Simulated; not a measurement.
**Ta, response to strain**

Take Ta in the bcc (W type) structure (space group Im-3m, No. 229; a = 3.3061 Å; relaxed with 0.1 eV smearing) as the base.

Strains are applied to the cell and any free atomic positions relax.

The values are results of r2SCAN (plane waves to 500 eV, PAW, scalar-relativistic without spin-orbit coupling), not measurements.

Candidates:
(a) isotropic strain −1.00 %
(b) isotropic strain −3.00 %
(c) isotropic strain −2.50 %
(d) isotropic strain −0.50 %
(e) isotropic strain −2.00 %

Notes on the quantities. energy relative to the base: free energy F.

Order them by energy relative to the base, lowest first.

(d) isotropic strain −0.50 % (+2.6 meV/atom), (a) isotropic strain −1.00 % (+11 meV/atom), (e) isotropic strain −2.00 % (+43 meV/atom), (c) isotropic strain −2.50 % (+68 meV/atom), (b) isotropic strain −3.00 % (+100 meV/atom)

Whether these cells are dynamically stable was not tested. All final runs are without spin polarisation.

The program is a quantum-chemistry and plane-wave code.
